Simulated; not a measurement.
Consider BeS in the zinc blende structure (space group F-43m, No. 216).

BeS is taken in the cubic space group F-43m (No. 216), the zinc blende structure, Pearson symbol cF8. Conventional cell: a = b = c = 4.838 Å, α = β = γ = 90.00°. S on 4c sees 4 Be at 2.095 Å (tetrahedral). Be on 4a has 4 S at 2.095 Å (tetrahedral). (Neighbours: up to the widest gap in distance over summed covalent radii, below 1.35, at either atom; cation-cation and far metal-metal contacts left out.)
(The calculation used a cell of 2 atoms; values per cell refer to that cell.)

The other end (x = 1) is BeP in the zinc blende structure (space group F-43m, No. 216; a hypothetical phase, not in the database extracts checked): 14.84 Å³/atom, gap zero; this end may not be an ambient phase.

Level of theory: Kohn–Sham DFT with the PBEsol functional, run with PAW and 420 eV plane waves, scalar-relativistic without spin-orbit coupling.

Before the change:

- Volume per atom: 14.15 Å³

Now apply this change: a fraction x = 0.5 of the S sites is given to P, ordered in a cell of 8 atoms (starting symmetry P-4m2) and fully relaxed.

Starting cell:

```xyz
8
Lattice="0.0000 -2.4384 -2.4384 0.0000 -2.4384 2.4384 -9.7535 0.0000 0.0000" Properties=species:S:1:pos:R:3 pbc="T T T"
S     -6.0960    -3.6576     1.2192
S     -3.6576    -1.2192     1.2192
P     -1.2192    -1.2192    -1.2192
P     -8.5343    -3.6576    -1.2192
Be     0.0000     0.0000     0.0000
Be    -7.3151    -2.4384     0.0000
Be    -4.8768    -2.4384    -2.4384
Be    -2.4384    -2.4384     0.0000
```

Task: What does the calculation give for the mixing energy after the change?

Result: The mixing energy is -0.01 eV/atom (to 0.01 eV only: unlike meshes or grids) (against an end that may be hypothetical).

Task: Predict the new volume per atom.

Result: The volume per atom grows by 0.17 Å³, from 14.15 Å³ to 14.32 Å³.

Each cell is one ordered arrangement of few atoms, which overstates ordering effects compared with a random alloy. Whether these cells are dynamically stable was not tested. All final runs are without spin polarisation. An odd electron count without spin: BeP. Under x(P) = 0.5, 8 atoms, P-4m2 the cell stretched strongly along its long axis (from 9.75 to 10.80 Å) and shrank across it (from 3.45 to 3.26 Å); every atom kept four neighbours, so it is a distorted zinc blende network.
